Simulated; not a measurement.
Band-edge transport in semiconductors and insulators: LaAlO₃ (Pm-3m) under several functionals (unnamed code with spin-orbit coupling). The PBE cell:

```cif
data_AlLaO3
_chemical_formula_sum 'La1 Al1 O3'
_space_group_name_H-M_alt 'P 1'
_space_group_IT_number 1
_cell_length_a 3.81243
_cell_length_b 3.81243
_cell_length_c 3.81243
_cell_angle_alpha 90.000
_cell_angle_beta 90.000
_cell_angle_gamma 90.000
loop_
_space_group_symop_operation_xyz
  'x, y, z'
loop_
_atom_site_label
_atom_site_type_symbol
_atom_site_fract_x
_atom_site_fract_y
_atom_site_fract_z
_atom_site_occupancy
La1 La 0.50000 0.50000 0.50000 1
Al1 Al 0.00000 0.00000 0.00000 1
O1 O 0.00000 0.50000 0.00000 1
O2 O 0.50000 0.00000 0.00000 1
O3 O 0.00000 0.00000 0.50000 1
```

```
Functional  cell relaxed with  volume (Å³/atom)  band gap  electron conductivity mass  hole conductivity mass  Seebeck coefficient, n-type 1e19 cm⁻³
----------  -----------------  ----------------  --------  --------------------------  ----------------------  -------------------------------------
PBE                       PBE             11.08   3.49 eV                     0.63 mₑ                 1.62 mₑ                              -293 μV/K
PBEsol                 PBEsol             10.73   3.44 eV                     0.57 mₑ                 1.57 mₑ                              -281 μV/K
r2SCAN                 r2SCAN             10.86       [?]                         [?]                     [?]                                    [?]
```

Given the cheaper levels, estimate the r2SCAN row.


- r2SCAN, band gap: 4.01 eV
- r2SCAN, electron conductivity mass: 0.59 mₑ
- r2SCAN, hole conductivity mass: 1.58 mₑ
- r2SCAN, Seebeck coefficient, n-type 1e19 cm⁻³: -285 μV/K

For the band gap, PBE gives 3.49 eV and r2SCAN 4.01 eV: PBE lies 13 % below.

The PBE and r2SCAN rows stand on cells whose volumes differ by 2.0 %, so the difference holds the effect of the cell as well as that of the functional.

Masses are for dilute carriers at 300 K, harmonic means over directions unless an axis is named. Seebeck coefficients are for the stated density at 300 K, with one relaxation time for all states and whether or not that doping can be reached.

LaAlO3 (Pm-3m): a high-temperature phase held by its symmetry.
